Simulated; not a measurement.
Start from GaP in the zinc blende structure (space group F-43m, No. 216; a = 5.5060 Å).

The other end (x = 1) is GaAs in the zinc blende structure (space group F-43m, No. 216): 23.71 Å³/atom, gap 0.16 eV.

The values are results of an electronic-structure code, PBE, PAW, cutoff 420 eV, spin-orbit coupling left out, not measurements.

For the base:

```
Property            Value
---------------  --------
Band gap          1.58 eV
Volume per atom  20.87 Å³
```

It is then changed as follows: a fraction x = 0.75 of the P sites is given to As, ordered in a cell of 8 atoms (starting symmetry Pmm2) and fully relaxed.

Starting cell:

```xyz
8
Lattice="0.0000 -2.8437 -2.8437 -5.6875 0.0000 0.0000 0.0000 5.6875 -5.6875" Properties=species:S:1:pos:R:3 pbc="T T T"
As    -1.4219    -1.4219    -1.4219
As    -4.2656     4.2656    -4.2656
P     -1.4219     1.4219    -4.2656
As    -4.2656     1.4219    -1.4219
Ga     0.0000     0.0000     0.0000
Ga    -2.8437     2.8437    -5.6875
Ga     0.0000     2.8437    -2.8437
Ga    -2.8437     0.0000    -2.8437
```

**Question.** How does this affect the band gap?

**Answer.** The band gap decreases by 1.11 eV, from 1.58 eV to 0.47 eV.

**Question.** Estimate the effect on the volume per atom.

**Answer.** The volume per atom increases by 2.08 Å³ (20.87 Å³ → 22.95 Å³).

These are small ordered cells, not random alloys; other orderings at the same x differ. Whether these cells are dynamically stable was not tested. The zero or small gap of GaAs can change with the level of theory.
